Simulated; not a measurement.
**Effect of Pb → Pd on PbI2**

Start from PbI$_{2}$ in the CdI2 type structure (space group P-3m1, No. 164; a = 4.559 Å, c = 6.973 Å).

Now apply this change: every Pb is replaced by Pd, then cell and atoms are relaxed.

Calculations: PBE-D3(BJ), without spin-orbit coupling. Γ-centred 13×13×8 mesh, Fermi–Dirac width 0.05 eV, for the changed cell.

- Volume per atom: 27.52 Å³ (base 41.84 Å³)
- Density: 7.24 g/cm³ (base 6.10 g/cm³)
- c/a ratio: 1.387 (base 1.529)
- Shortest interatomic distance: 2.807 Å (base 3.240 Å)
- Band gap: zero (base 2.18 eV)

Cost of the whole job for the changed cell (relaxation, final SCF and bands): around 110 core-seconds (rough).

With I and Pb present, leaving out spin-orbit coupling can change the band edges. No phonon test of stability was made. As relaxed here, PdI2 is a hypothetical phase, not in the database extracts checked. All final runs are without spin polarisation. PdI2 has a high density of states at the Fermi level and may be magnetic at this level.
